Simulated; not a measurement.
# Response to strain in SnO

The reference is SnO (space group P4/nmm, No. 129; a = 3.769 Å, c = 4.557 Å; layered, stacked along the Cartesian z axis; relaxed with 0.1 eV smearing). Axes: x, y, z lie along a, b, c of the conventional cell.

Strains are applied to the cell, with its other strains held at zero, and any free atomic positions relax.

Calculations: PBEsol-D3(BJ) (plane waves to 420 eV, PAW, without spin-orbit coupling).

Candidates:
(a) uniaxial strain ε_xx = +0.60 %
(b) uniaxial strain ε_xx = +1.80 %
(c) uniaxial strain ε_xx = +2.40 %
(d) uniaxial strain ε_xx = +3.00 %

Notes on the quantities. energy relative to the base: free energy F.

Q: By roughly how many meV/atom does each strain raise the energy relative to the base?

A: (a) uniaxial strain ε_xx = +0.60 % (+0.2 meV/atom), (b) uniaxial strain ε_xx = +1.80 % (+1.7 meV/atom), (c) uniaxial strain ε_xx = +2.40 % (+2.9 meV/atom), (d) uniaxial strain ε_xx = +3.00 % (+4.5 meV/atom)

At this level the reference's filled and empty bands overlap, whereas real SnO is a semiconductor. No phonon test of stability was made. All final runs are without spin polarisation.

The program is a first-principles code.
